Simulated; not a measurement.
Step 7 of a relaxation of a melt-quenched model of amorphous IGZO (In$_{12}$Ga$_{6}$Zn$_{6}$O$_{33}$). It is a model cell: composition and starting density were chosen by hand, and all elements were melted together.

```
CELL_PARAMETERS angstrom
      9.40216     0.00000     0.00000
      0.00000     9.40216     0.00000
      0.00000     0.00000     9.40216
ATOMIC_POSITIONS crystal
  In 0.57347 0.96782 0.74169
  In 0.86764 0.17595 0.62884
  In 0.47351 0.60026 0.87917
  In 0.97512 0.26529 0.10311
  In 0.85819 0.58199 0.25295
  In 0.21215 0.08196 0.61790
  In 0.31069 0.70917 0.59860
  In 0.47887 0.74940 0.23108
  In 0.84221 0.50325 0.85846
  In 0.27830 0.95968 0.03297
  In 0.67133 0.06835 0.04956
  In 0.54823 0.08507 0.39037
  Ga 0.51028 0.29841 0.67583
  Ga 0.98458 0.67570 0.56365
  Ga 0.94662 0.88673 0.84063
  Ga 0.62260 0.41226 0.08235
  Ga 0.34366 0.28343 0.12677
  Ga 0.11969 0.37323 0.40191
  Zn 0.47121 0.44523 0.37526
  Zn 0.63309 0.62615 0.57275
  Zn 0.15072 0.64520 0.97252
  Zn 0.16062 0.41095 0.71676
  Zn 0.83550 0.94784 0.31214
  Zn 0.13879 0.84742 0.32105
  O  0.76768 0.30056 0.00582
  O  0.02048 0.03964 0.73386
  O  0.09902 0.84860 0.96338
  O  0.13230 0.53361 0.52566
  O  0.46993 0.01917 0.93823
  O  0.99642 0.51574 0.03485
  O  0.62382 0.92108 0.23784
  O  0.75848 0.93267 0.87895
  O  0.36026 0.71661 0.04392
  O  0.43966 0.40433 0.00311
  O  0.58395 0.47815 0.71398
  O  0.81411 0.62144 0.48127
  O  0.95624 0.77938 0.28603
  O  0.52639 0.20746 0.18580
  O  0.31305 0.26761 0.70729
  O  0.87460 0.07155 0.14958
  O  0.25736 0.58934 0.78915
  O  0.93042 0.70091 0.75391
  O  0.45273 0.64782 0.43487
  O  0.65711 0.17599 0.73339
  O  0.63007 0.53077 0.24613
  O  0.95415 0.38467 0.29450
  O  0.75875 0.04013 0.48198
  O  0.07567 0.20145 0.48961
  O  0.31028 0.91890 0.25593
  O  0.51257 0.75434 0.70662
  O  0.67893 0.58732 0.97912
  O  0.95452 0.36435 0.72957
  O  0.41189 0.99238 0.56470
  O  0.28526 0.38447 0.29048
  O  0.13036 0.82459 0.53577
  O  0.18858 0.17858 0.06652
  O  0.53369 0.28706 0.47930
```

All values below come from PBE, scalar-relativistic without spin-orbit coupling (plane waves to 420 eV, PAW). Sampling: the zone centre alone; Fermi-Dirac width 0.02 eV; no spin polarisation.

Problem. Give the forces on the atoms.

Solution. 
```json
[
 {"atom": "In1", "Fx": "-0.06", "Fy": "-0.20", "Fz": "0.10"},
 {"atom": "In2", "Fx": "0.25", "Fy": "0.04", "Fz": "-0.06"},
 {"atom": "In3", "Fx": "-0.03", "Fy": "0.03", "Fz": "0.02"},
 {"atom": "In4", "Fx": "-0.07", "Fy": "-0.04", "Fz": "0.03"},
 {"atom": "In5", "Fx": "-0.03", "Fy": "-0.03", "Fz": "0.00"},
 {"atom": "In6", "Fx": "0.00", "Fy": "-0.02", "Fz": "0.03"},
 {"atom": "In7", "Fx": "0.04", "Fy": "0.08", "Fz": "0.00"},
 {"atom": "In8", "Fx": "0.04", "Fy": "0.03", "Fz": "0.00"},
 {"atom": "In9", "Fx": "0.08", "Fy": "0.03", "Fz": "0.01"},
 {"atom": "In10", "Fx": "-0.01", "Fy": "0.01", "Fz": "-0.02"},
 {"atom": "In11", "Fx": "0.02", "Fy": "0.10", "Fz": "-0.24"},
 {"atom": "In12", "Fx": "-0.02", "Fy": "-0.06", "Fz": "-0.10"},
 {"atom": "Ga13", "Fx": "-0.06", "Fy": "0.11", "Fz": "0.00"},
 {"atom": "Ga14", "Fx": "0.04", "Fy": "-0.03", "Fz": "0.09"},
 {"atom": "Ga15", "Fx": "0.03", "Fy": "-0.03", "Fz": "0.04"},
 {"atom": "Ga16", "Fx": "0.06", "Fy": "-0.07", "Fz": "0.01"},
 {"atom": "Ga17", "Fx": "0.07", "Fy": "-0.06", "Fz": "0.02"},
 {"atom": "Ga18", "Fx": "0.02", "Fy": "0.08", "Fz": "-0.03"},
 {"atom": "Zn19", "Fx": "0.00", "Fy": "0.04", "Fz": "-0.11"},
 {"atom": "Zn20", "Fx": "0.08", "Fy": "0.05", "Fz": "0.05"},
 {"atom": "Zn21", "Fx": "-0.03", "Fy": "0.00", "Fz": "-0.02"},
 {"atom": "Zn22", "Fx": "-0.01", "Fy": "0.04", "Fz": "0.02"},
 {"atom": "Zn23", "Fx": "0.07", "Fy": "0.04", "Fz": "-0.03"},
 {"atom": "Zn24", "Fx": "0.03", "Fy": "-0.01", "Fz": "0.00"},
 {"atom": "O25", "Fx": "-0.02", "Fy": "0.14", "Fz": "0.01"},
 {"atom": "O26", "Fx": "-0.01", "Fy": "0.03", "Fz": "-0.04"},
 {"atom": "O27", "Fx": "0.01", "Fy": "0.01", "Fz": "-0.01"},
 {"atom": "O28", "Fx": "-0.04", "Fy": "-0.04", "Fz": "-0.02"},
 {"atom": "O29", "Fx": "0.00", "Fy": "0.00", "Fz": "-0.04"},
 {"atom": "O30", "Fx": "-0.01", "Fy": "-0.02", "Fz": "-0.02"},
 {"atom": "O31", "Fx": "-0.05", "Fy": "-0.31", "Fz": "0.26"},
 {"atom": "O32", "Fx": "-0.06", "Fy": "0.03", "Fz": "-0.03"},
 {"atom": "O33", "Fx": "0.02", "Fy": "0.02", "Fz": "0.02"},
 {"atom": "O34", "Fx": "0.02", "Fy": "0.06", "Fz": "0.01"},
 {"atom": "O35", "Fx": "-0.03", "Fy": "-0.05", "Fz": "-0.01"},
 {"atom": "O36", "Fx": "0.02", "Fy": "0.07", "Fz": "-0.03"},
 {"atom": "O37", "Fx": "-0.03", "Fy": "-0.03", "Fz": "-0.04"},
 {"atom": "O38", "Fx": "-0.11", "Fy": "0.01", "Fz": "0.13"},
 {"atom": "O39", "Fx": "0.03", "Fy": "-0.02", "Fz": "-0.02"},
 {"atom": "O40", "Fx": "0.09", "Fy": "0.00", "Fz": "0.04"},
 {"atom": "O41", "Fx": "-0.01", "Fy": "-0.01", "Fz": "0.00"},
 {"atom": "O42", "Fx": "-0.01", "Fy": "-0.01", "Fz": "-0.02"},
 {"atom": "O43", "Fx": "-0.04", "Fy": "0.00", "Fz": "-0.05"},
 {"atom": "O44", "Fx": "-0.11", "Fy": "-0.02", "Fz": "0.02"},
 {"atom": "O45", "Fx": "-0.02", "Fy": "0.01", "Fz": "0.01"},
 {"atom": "O46", "Fx": "-0.02", "Fy": "-0.02", "Fz": "0.00"},
 {"atom": "O47", "Fx": "-0.10", "Fy": "0.00", "Fz": "0.02"},
 {"atom": "O48", "Fx": "-0.02", "Fy": "-0.05", "Fz": "0.04"},
 {"atom": "O49", "Fx": "0.01", "Fy": "-0.03", "Fz": "-0.02"},
 {"atom": "O50", "Fx": "0.01", "Fy": "0.02", "Fz": "0.00"},
 {"atom": "O51", "Fx": "-0.01", "Fy": "0.02", "Fz": "-0.02"},
 {"atom": "O52", "Fx": "0.01", "Fy": "-0.02", "Fz": "-0.03"},
 {"atom": "O53", "Fx": "0.03", "Fy": "0.05", "Fz": "-0.01"},
 {"atom": "O54", "Fx": "-0.05", "Fy": "0.02", "Fz": "0.00"},
 {"atom": "O55", "Fx": "-0.01", "Fy": "0.01", "Fz": "-0.01"},
 {"atom": "O56", "Fx": "0.00", "Fy": "0.00", "Fz": "0.00"},
 {"atom": "O57", "Fx": "0.00", "Fy": "0.02", "Fz": "0.07"}
]
```
(forces in eV/Å)
